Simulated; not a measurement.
Cell of Hf-slab on MoSSe (a run towards one local minimum of the spacing) (MoSSe trigonal-prismatic (1H); the planes next to the gap being Se below and Hf above; facing atoms over hollows or bridges; layers strained to one cell), with its geometry taken from a PBE+D3(BJ) run:

```xyz
7
Lattice="3.2171 0.0000 0.0000 -1.6086 2.7861 0.0000 0.0000 0.0000 31.6500" Properties=species:S:1:pos:R:3 pbc="T T T"
S      1.6086     0.9287     9.3266
Mo     0.0000     1.8574    10.8400
Se     1.6086     0.9287    12.6935
Hf     0.0000     0.0000    14.9568
Hf     1.6086     0.9287    17.3401
Hf     0.0000     0.0000    19.9405
Hf     1.6086     0.9287    22.2824
```

The numbers are results of r2SCAN (plane waves to 500 eV, PAW), not measurements. Scalar-relativistic, without spin–orbit coupling; the runs are not spin-polarised. Its k-point mesh 15×15×1, Fermi–Dirac width 0.05 eV. A dipole correction is on.

Give the plane-averaged electrostatic potential energy of an electron along the normal (the smooth PAW potential), about its mean over the cell, from 5 Å under the lowest atom to 5 Å over the highest.

(z (Å), V (eV)): (4.352, 6.46); (4.616, 6.46); (4.879, 6.46); (5.143, 6.46); (5.407, 6.46); (5.671, 6.46); (5.934, 6.46); (6.198, 6.46); (6.462, 6.45); (6.594, 6.45); (6.857, 6.44); (7.121, 6.41); (7.385, 6.36); (7.649, 6.22); (7.912, 5.89); (8.176, 5.13); (8.440, 3.35); (8.704, -0.65); (8.967, -4.86); (9.231, -6.74); (9.495, -7.24); (9.759, -6.73); (10.022, -6.37); (10.286, -9.91); (10.550, -15.05); (10.814, -17.58); (11.077, -15.92); (11.209, -13.68); (11.473, -7.86); (11.737, -3.73); (12.001, -4.05); (12.264, -4.78); (12.528, -4.92); (12.792, -4.90); (13.056, -4.60); (13.319, -3.47); (13.583, -1.12); (13.847, -0.85); (14.111, -3.53); (14.374, -8.02); (14.638, -11.35); (14.902, -12.33); (15.166, -11.58); (15.429, -8.86); (15.693, -4.33); (15.825, -2.25); (16.089, -0.15); (16.352, -0.92); (16.616, -4.53); (16.880, -9.00); (17.144, -11.54); (17.407, -12.04); (17.671, -10.71); (17.935, -7.01); (18.199, -2.31); (18.462, 0.46); (18.726, 0.86); (18.990, -1.03); (19.254, -5.29); (19.517, -9.66); (19.781, -11.75); (20.045, -11.84); (20.309, -10.11); (20.441, -8.38); (20.704, -3.87); (20.968, -0.77); (21.232, -0.67); (21.496, -3.56); (21.759, -8.12); (22.023, -11.24); (22.287, -12.25); (22.551, -11.51); (22.814, -8.49); (23.078, -3.74); (23.342, 0.09); (23.606, 2.36); (23.869, 3.74); (24.133, 4.56); (24.397, 5.04); (24.661, 5.32); (24.924, 5.48); (25.056, 5.53); (25.320, 5.59); (25.584, 5.63); (25.848, 5.64); (26.111, 5.66); (26.375, 5.66); (26.639, 5.66); (26.902, 5.67); (27.166, 5.67)
